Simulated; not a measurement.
We look at the formation energy of RuS2 (Pa-3) from the elements. Reaction: 2 S (Fddd) + Ru (hcp) → RuS2 (Pa-3). The sign is products less reactants. The value is per atom of the solid.

RuS2 (Pa-3), 12 atoms in the cell; spin state with PBE: run without spin, k-point mesh 6×6×6 on the run's own vectors.
```yaml
crystal:
  lattice:
    - [5.59630, 0.00000, 0.00000]
    - [0.00000, 5.59630, 0.00000]
    - [0.00000, 0.00000, 5.59630]
  atoms:
    - { symbol: Ru, position: [0.00000, 0.00000, 0.00000] }
    - { symbol: Ru, position: [0.50000, 0.00000, 0.50000] }
    - { symbol: Ru, position: [0.50000, 0.50000, 0.00000] }
    - { symbol: Ru, position: [0.00000, 0.50000, 0.50000] }
    - { symbol: S, position: [0.38678, 0.38678, 0.38678] }
    - { symbol: S, position: [0.11322, 0.61322, 0.88678] }
    - { symbol: S, position: [0.88678, 0.11322, 0.61322] }
    - { symbol: S, position: [0.61322, 0.88678, 0.11322] }
    - { symbol: S, position: [0.61322, 0.61322, 0.61322] }
    - { symbol: S, position: [0.88678, 0.38678, 0.11322] }
    - { symbol: S, position: [0.11322, 0.88678, 0.38678] }
    - { symbol: S, position: [0.38678, 0.11322, 0.88678] }
```

S (Fddd), 32 atoms in the cell, k-point mesh 4×4×4 on the run's own vectors. Conventional cell: a = 10.321 Å, b = 12.692 Å, c = 24.375 Å, α = β = γ = 90.00°.

Ru (hcp, P6₃/mmc), 2 atoms in the cell; spin state with PBE: run without spin, k-point mesh 30×30×14 on the run's own vectors. Conventional cell: a = 2.6996 Å, b = 2.6996 Å, c = 4.2630 Å, α = 90.00°, β = 90.00°, γ = 120.00°.

Computed with an electronic-structure code (plane waves, PAW), the program's default PAW set, cutoff 500 eV. The structures are at rest with PBE+D3(BJ); other levels are single points on them. Neutral cells; Fermi-Dirac smearing of at most 0.10 eV in the solids, energies taken to zero width. The lattices are those relaxed with PBE+D3(BJ), so at other levels the solids can be strained, which adds to the spread. Larger cells are relaxed from a start prepared with the learned potential CHGNet, on a coarser mesh till forces fall under 0.03 eV/Å, which some starts already meet. A dispersion term (D3(BJ), or D4 for r2SCAN) was computed beside these levels and is taken off wherever the name lacks it. Static lattices, no vibrational contributions. The structures are the rest points that the relaxations reached, not proven lowest. The d electrons get no Hubbard U.

**Question.** What value does r2SCAN+D4 give?

**Answer.** -0.75 eV/atom, for 2 S (Fddd) + Ru (hcp) → RuS2 (Pa-3).

**Question.** List the value at the remaining levels and say how far they part.

**Answer.** 
| Functional | value (eV/atom) | less r2SCAN+D4 |
|---|---|---|
| r2SCAN | -0.70 | 0.05 |

The levels shown span 0.05 eV/atom, from r2SCAN+D4 (-0.75) to r2SCAN (-0.70).

The program is a first-principles code.
